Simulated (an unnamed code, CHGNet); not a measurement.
For MoSi2 (P6₂22, No. 180; start mp-8938; another space group than a measured phase of this formula), the machine-learned potential CHGNet 0.3.0 (trained on PBE and PBE+U data) gives:

```
Property                       Result
---------------------  --------------
lattice parameter a           4.609 Å
lattice parameter c           6.650 Å
enthalpy of formation  -0.570 eV/atom
```

Task: What does PBE-D4 (unnamed code, PAW) give for the same quantities?

Result: 
- lattice constant a: 4.566 Å (falls by 0.9 %)
- lattice parameter c: 6.554 Å (falls by 1.4 %)
- formation enthalpy: -0.600 eV/atom (moves by -0.030 eV/atom)

Changes are worked out from the printed values.

Unless a cell is named, each level is at its own relaxed cell (CHGNet 0.3.0 13.59, PBE-D4 13.15 Å³/atom).

Caveats: the energies of CHGNet 0.3.0 hold corrections fitted to measured formation enthalpies (CHGNet 0.3.0); the relaxation could not lower the start's symmetry, so the cell can be a saddle point above a distorted one (CHGNet 0.3.0, PBE-D4). The unnamed code's density-functional and Hartree–Fock values are scalar-relativistic unless marked +SOC, with PAW data made under PBE.

A start named mp-… is a Materials Project structure, which can be a computed phase never made.
